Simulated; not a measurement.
Results of PBEsol (plane waves, PAW) for SiO2 (model structure, started from the 2H-MoS2 type, P6₃/mmc, No. 194, 6 atoms in the cell).

Settings: plane-wave cutoff 500 eV, 24×24×6 k mesh (along the axes of the cell as run), Fermi–Dirac smearing 0.05 eV, scalar-relativistic PAW data made under PBE.

Cell (relaxed at this level):

```xyz
6
Lattice="2.6036 0.0000 0.0000 -1.3018 2.2548 0.0000 0.0000 0.0000 11.4132" Properties=species:S:1:pos:R:3 pbc="T T T"
Si     0.0000     1.5032     2.8533
Si     1.3018     0.7516     8.5599
O      0.0000     1.5032     7.4783
O      1.3018     0.7516     1.7717
O      1.3018     0.7516     3.9348
O      0.0000     1.5032     9.6414
```

Q: Estimate the band gap that the calculation returns.

A: 
- band gap: 3.32 eV (on the SCF k mesh)

Note: the relaxation could raise the start's symmetry but not lower it, so the cell can be a saddle point; the cell has widely spaced layers and the level no dispersion term, so their spacing and the moduli can rest on weak binding.

Static lattice: no zero-point or thermal effects.

A model structure was made by putting elements into a prototype or built by hand; it is no filed structure, need not be a known phase, and can be a saddle point held by its symmetry.

The program is an electronic-structure code.
